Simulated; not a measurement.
The parent structure is Cr in the bcc (W type) structure (space group Im-3m, No. 229; non-magnetic).

```
CELL_PARAMETERS angstrom
     -1.42397     1.42397     1.42397
      1.42397    -1.42397     1.42397
      1.42397     1.42397    -1.42397
ATOMIC_POSITIONS crystal
  Cr 0.00000 0.00000 0.00000
```

The other end (x = 1) is Mo in the bcc (W type) structure (space group Im-3m, No. 229): 15.79 Å³/atom, gap zero.

Method: PBE, no spin-orbit coupling.

The change: Mo replaces 33.3 % of the Cr, ordered in a cell of 3 atoms (starting symmetry I4/mmm) and fully relaxed.

Tabulated Pauling electronegativity and covalent radius: Cr 1.66, 1.39 Å; Mo 2.16, 1.54 Å.

Starting cell:

```xyz
3
Lattice="0.0000 -2.9596 0.0000 0.0000 0.0000 -2.9596 4.4395 1.4798 1.4798" Properties=species:S:1:pos:R:3 pbc="T T T"
Cr     0.0000     0.0000     0.0000
Mo     2.9596     0.0000     0.0000
Cr     1.4798    -1.4798    -1.4798
```

Problem. Predict the new mixing energy.

Solution. The mixing energy amounts to +0.07 eV/atom (to 0.01 eV only: unlike meshes or grids).

Problem. Predict the new deviation of the volume from the linear.

Solution. The deviation of the volume from the linear (Vegard-type) interpolation amounts to +0.7 %.

Each cell is one ordered arrangement of few atoms, which overstates ordering effects compared with a random alloy. Whether these cells are dynamically stable was not tested. Seeded moments were not kept for x(Mo) = 0.333, 3 atoms, I4/mmm and the base. All final runs are without spin polarisation. Real Cr is antiferromagnetic at low temperature and ambient pressure, an order that this cell doesn't hold.
